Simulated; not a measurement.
A bare Rh wire along [110], 7 atoms a period, off equilibrium:

```yaml
crystal:
  lattice:
    - [16.50000, 0.00000, 0.00000]
    - [0.00000, 15.00000, 0.00000]
    - [0.00000, 0.00000, 2.70822]
  atoms:
    - { symbol: Rh, position: [0.33587, 0.50000, 0.00000] }
    - { symbol: Rh, position: [0.41793, 0.37233, 0.50000] }
    - { symbol: Rh, position: [0.41793, 0.62767, 0.50000] }
    - { symbol: Rh, position: [0.50000, 0.50000, 0.00000] }
    - { symbol: Rh, position: [0.58207, 0.37233, 0.50000] }
    - { symbol: Rh, position: [0.58207, 0.62767, 0.50000] }
    - { symbol: Rh, position: [0.66413, 0.50000, 0.00000] }
```

These are PBE (plane waves to 420 eV, PAW) values and carry that method's errors. Mesh 1×1×24. No spin polarisation, so a magnetic state wasn't tested. Isolated but for its images some 11 Å away. An idealised model, cut from the bulk lattice. Fermi–Dirac width 0.05 eV.

Task: What forces act on the atoms (eV/Å, in the order given)?

Result: 
| atom | Fx | Fy | Fz |
|---|---|---|---|
| Rh1 | 1.249 | 0.000 | 0.000 |
| Rh2 | 0.339 | 0.942 | 0.000 |
| Rh3 | 0.339 | -0.942 | 0.000 |
| Rh4 | 0.000 | 0.000 | 0.000 |
| Rh5 | -0.339 | 0.942 | 0.000 |
| Rh6 | -0.339 | -0.942 | 0.000 |
| Rh7 | -1.249 | 0.000 | 0.000 |
